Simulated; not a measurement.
Unnamed-code run on Ni3Fe (P1, 4 atoms in the cell): self-consistent single point.

Method: PBE, PAW files (plane waves; the unnamed code).

The change in words: atoms moved at random. Reference geometry:
```xyz
4
Lattice="3.5500 0.0000 0.0000 0.0000 3.5500 0.0000 0.0000 0.0000 3.5500" Properties=species:S:1:pos:R:3 pbc="T T T"
Fe     0.0000     0.0000     0.0000
Ni     0.0000     1.7750     1.7750
Ni     1.7750     0.0000     1.7750
Ni     1.7750     1.7750     0.0000
```
Moments meant for the start (each program seeds them in its own way; μB, in the order of the atoms Fe Ni Ni Ni): 3.0 0.5 0.5 0.5.

Reference input (self-consistent single point, DFT, PBE, plane waves, PAW files): basis.ecutwfc = 420 eV; kpoints.mp_grid.grid = 8 8 8; hamiltonian.xc = pbe; hamiltonian.pseudopotentials = {kind: paw} (the program's default PAW files); magnetization.spin_polarized = true; scf.occupations.method = fermi_dirac; scf.occupations.width = 0.1 eV. This run's input differs from it in these lines:

Unnamed-code input:
```diff
@@ -7,6 +7,6 @@
   atoms:
-    - { symbol: Fe, position: [0.00000000, 0.00000000, 0.00000000], spin: 3.0 }
-    - { symbol: Ni, position: [0.00000000, 0.50000000, 0.50000000], spin: 0.5 }
-    - { symbol: Ni, position: [0.50000000, 0.00000000, 0.50000000], spin: 0.5 }
-    - { symbol: Ni, position: [0.50000000, 0.50000000, 0.00000000], spin: 0.5 }
+    - { symbol: Fe, position: [0.01043400, 0.00469600, 0.01251000], spin: 3.0 }
+    - { symbol: Ni, position: [0.00286400, 0.50701800, 0.49298400], spin: 0.5 }
+    - { symbol: Ni, position: [0.49769700, -0.00866200, 0.50636700], spin: 0.5 }
+    - { symbol: Ni, position: [0.48900600, 0.49694800, -0.01186100], spin: 0.5 }
 basis:
```

Output, abridged:

```
SCF iter   1: F=—  HF=-21997.926518 eV  |F-HF|=—  |Δ(HF+E_count)|=         —  Δρ=1.02e-1 (↑2.86e-2 ↓1.02e-1)  dr2=2.60e0  dr2_m=1.39e0  M=5.248 μB ∫|m|=5.475 μB  β_m=0.30  ethr=3.10e-3  ⟨swp⟩=5.8  Hψ=75079  notcnv=0  defer=226
Mixer restart at iter 1: flushing history
all-band conjugate gradients solve this SCF's bands
preconditioner: auto → Kerker (q_TF=auto, 2.940 Å⁻¹)
   [... lines left out ...]
SCF iter  16: F=—  HF=-22000.020551 eV  |F-HF|=—  |Δ(HF+E_count)|=   8.84e-9  Δρ=4.27e-6 (↑1.69e-6 ↓4.27e-6)  dr2=1.11e-8  dr2_m=1.11e-9  M=4.847 μB ∫|m|=5.335 μB  β_m=0.83  ethr=1.78e-11  ⟨swp⟩=2.0  Hψ=33052  notcnv=0  defer=887
SCF iter  17: F=-22000.020551 eV  HF=-22000.020551 eV  |F-HF|=5.60e-9  |Δ(HF+E_count)|=   2.70e-9  Δρ=3.06e-6 (↑1.09e-6 ↓3.06e-6)  dr2=5.94e-9  dr2_m=4.41e-10  M=4.847 μB ∫|m|=5.335 μB  ethr=1.59e-11  ⟨swp⟩=7.2  Hψ=82952  notcnv=0
SCF 1 converged in 17 iterations: F = -22000.020551 eV  dr2 = 5.94e-9
Magnetization: 4.8474 μB (37.4237 up, 32.5763 down)
Absolute magnetization: 5.3409 μB (∫|ρ↑−ρ↓|, with the PAW one-centre terms)
Spin contamination: 0.1068 ħ² per cell (⟨S²⟩ above its minimum at these occupations)
Per-site moments (μB) at R_I (Å): [(2.8951101958456653, 1.0059916649193719), (0.7000309165501302, 1.0130638553678308), (0.6995799425017063, 1.010950523661789), (0.7012826763282275, 1.0059916649193719)]
Free energy (F): -22000.020551 eV
Internal energy: -21999.913560 eV  (E = F + TS)
E sigma→0 (E₀):  -21999.967056 eV
Entropy (-TS):   -0.106991 eV (-26.748 meV/atom)
Fermi energy:    17.961221 eV
--- Forces (eV/Å), atoms counted from 1 ---
  atom   1  Fe    -0.42854874    -0.09136800    -0.35600903
  atom   2  Ni    -0.27282622    -0.27679584     0.18179056
   [... lines left out ...]
  atom   4  Ni     0.48054123     0.02521290     0.39098344
--- Stress (GPa, compression-positive) ---
       -0.261404       0.247670       0.099185
        0.247670       0.147040      -0.156840
        0.099185      -0.156840      -0.124759
  P = ⅓ Tr σ = -0.0797 GPa (-0.797 kbar)
  The stress holds the Pulay correction. Without it, at fixed plane waves, as pw.x and ABINIT print it: P = -0.2198 GPa
```

The run converged in 17 iterations. Against the reference run the free energy rises by 12.5 meV/atom, the pressure goes from -0.69 to -0.08 GPa, the largest force goes from 0.000 to 0.620 eV/Å and the size of the net moment stays at 1.21 μB/atom.

The starting cell has typed, rounded lattice constants, without a prior relaxation at this level. For this run, on top of that: atoms moved at random. The magnetic order is the one reached from the typed start; others were not searched systematically. The unnamed code's pressure includes its estimate of the finite-basis (Pulay) stress.

Cost on one core of a shared machine: roughly 3 min.
